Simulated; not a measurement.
N on monolayer 1H WS2, one in a 3x3 cell, started at the site 'top S'

All values below come from PBE (plane waves to 420 eV, PAW).

Slab: 28 atoms; k 2x2x1, smearing 0.01 eV, dipole-corrected; 1 atoms held, the rest relaxed; held to the part of the start's symmetry that mesh and held atoms allow; spin-polarised, ending with about 1.0 μB a cell; orders that need a larger cell were not tried, no spin-orbit, no U, no dispersion correction. At the end it is bonded to S. In PBE it is, or lies within 0.03 eV of, the lowest of the starts that converged.

- adsorption energy against ½ N2(g): 3.99 eV
- change of the step from the bottom to the top vacuum level, against the clean slab: 0.66 eV
- energy released by relaxation: 0.69 eV
- height of the binding atom over the mean of the host atoms within 0.3 Å of the top one: 1.516 Å
- magnetic moment of the cell: 1.00 μB
- nearest host atoms of the binding atom: S at 1.54 Å, S at 3.47 Å, S at 3.47 Å
- largest move of a host atom: 0.05 Å
- cost: about 11 core-minutes (a rough figure)

A negative adsorption energy means that the adsorbate is more stable on the surface than in its reference.
